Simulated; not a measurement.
Pt: response to strain

The reference is Pt in the fcc (Cu type) structure (space group Fm-3m, No. 225; a = 3.972 Å; relaxed with 0.1 eV smearing). Axes: x, y, z lie along the cube axes.

Strains are applied to the cell and any free atomic positions relax; under biaxial strain the out-of-plane vector relaxes too.

Level of theory: PBE, scalar-relativistic without spin-orbit coupling.

Notes on the quantities. energy relative to the base: free energy F.

```tsv
biaxial strain, plane normal [001], relaxed out of plane (%)	energy relative to the base (meV/atom)
0	0.0
0.5	?
1	2.0
1.5	4.3
2	7.3
2.5	10.9
3	15.1
```

### Question
Fit ΔE = Aε² + Bε³ (ε in %) to the rows shown and predict the withheld row.

### Answer
Least squares on the printed values gives A = 2.12 and B = -0.15 meV/atom (largest residual 0.0 meV/atom); this predicts 0.5 meV/atom, and the run gives 0.5 meV/atom, in agreement.

Whether these cells are dynamically stable was not tested. All final runs are without spin polarisation.
